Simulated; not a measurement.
Starting structure for H2O on the 1x1 (10-10) surface of wurtzite AlN (cut with top plane Al + N), one in a 2x1 cell, started at the site 'bridge Al-Al-Al-N (span 3.1 Å)'.

Host crystal: wurtzite AlN, with a band gap (PBE, scalar-relativistic without spin-orbit coupling).

```
CELL_PARAMETERS angstrom
      6.26051     0.00000     0.00000
      0.00000     5.01816     0.00000
      0.00000     0.00000    28.50000
ATOMIC_POSITIONS crystal
  Al 0.25000 0.02241 0.35083
  Al 0.75000 0.02241 0.35083
  N  0.25000 0.37314 0.34316
  N  0.75000 0.37314 0.34316
  Al 0.00000 0.48987 0.37024
  Al 0.50000 0.48987 0.37024
  N  0.00000 0.87145 0.37292
  N  0.50000 0.87145 0.37292
  Al 0.00000 0.99850 0.43815
  Al 0.50000 0.99850 0.43815
  N  0.00000 0.37756 0.43675
  N  0.50000 0.37756 0.43675
  Al 0.25000 0.49439 0.46754
  Al 0.75000 0.49439 0.46754
  N  0.25000 0.87668 0.46832
  N  0.75000 0.87668 0.46832
  Al 0.25000 0.99439 0.53246
  Al 0.75000 0.99439 0.53246
  N  0.25000 0.37668 0.53168
  N  0.75000 0.37668 0.53168
  Al 0.00000 0.49850 0.56185
  Al 0.50000 0.49850 0.56185
  N  0.00000 0.87756 0.56325
  N  0.50000 0.87756 0.56325
  Al 0.00000 0.98987 0.62976
  Al 0.50000 0.98987 0.62976
  N  0.00000 0.37145 0.62708
  N  0.50000 0.37145 0.62708
  Al 0.25000 0.52241 0.64917
  Al 0.75000 0.52241 0.64917
  N  0.25000 0.87314 0.65684
  N  0.75000 0.87314 0.65684
  O  0.00000 0.68066 0.70315
  H  0.09584 0.83410 0.70842
  H  0.09584 0.52722 0.70842
```

The numbers are results of PBE (plane waves to 420 eV, PAW), not measurements.

Model: 35-atom slab, 8.9 Å thick at the start under the adsorbate (thin: gaps and levels are the slab's own), 3x4x1 mesh, Fermi-Dirac 0.01 eV, dipole correction, 16 atoms held, the rest relaxed; no symmetry held; no spin, no spin-orbit, no U, no dispersion correction. Held atoms (counted from 1): 1, 2, 3, 4, 5, 6, 7, 8, 9, 10, 11, 12, 13, 14, 15, 16.

Which atoms move most when this structure relaxes, how far, and what energy is gained?

the energy falls by 4.84 eV; the adsorbate came apart. At the end it is bonded to Al + N. In PBE it is, or lies within 0.03 eV of, the lowest of the starts that converged. Moves over a fifth of the largest (Å, atoms counted from 1):

| atom | Δx | Δy | Δz |
|---|---|---|---|
| H35 | -2.17 | -2.88 | -0.52 |
| H34 | -2.02 | -1.82 | 1.03 |
| O33 | -1.64 | -1.58 | 0.39 |

Path of the relaxation:

```tsv
step	E − E_final (eV)
1	4.836
6	2.398
11	2.023
16	1.843
21	1.511
26	0.656
31	0.006
38	0.000
```
